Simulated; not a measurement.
For Hf (model structure, started from the diamond type, Fd-3m, No. 227, 2 atoms in the cell), PBE (PAW) gives:

- lattice constant a: 6.547 Å
- bulk modulus B0: 29.6 GPa
- cohesive energy: 3.72 eV/atom

What does r²SCAN (plane waves, PAW) give for the same quantities?


- lattice constant a: 6.463 Å (shrinks by 1.3 %)
- bulk modulus: 22.3 GPa (drops by 25 %)
- cohesive energy: 3.38 eV/atom (shrinks by 0.34 eV/atom)

Changes are worked out from the printed values.

Unless a cell is named, each level is at its own relaxed cell (PBE 35.08, r²SCAN 33.74 Å³/atom).

Levels without +SOC leave out spin–orbit coupling, which shifts energies and cells of such heavy elements.

Caveats: the bulk modulus is −V dP/dV from two relaxed cells at ±2 % in volume (PBE, r²SCAN). The program's density-functional and Hartree–Fock values are scalar-relativistic unless marked +SOC, with PAW data made under PBE.

A model structure was made by putting elements into a prototype or built by hand; it is no filed structure, need not be a known phase, and can be a saddle point held by its symmetry.
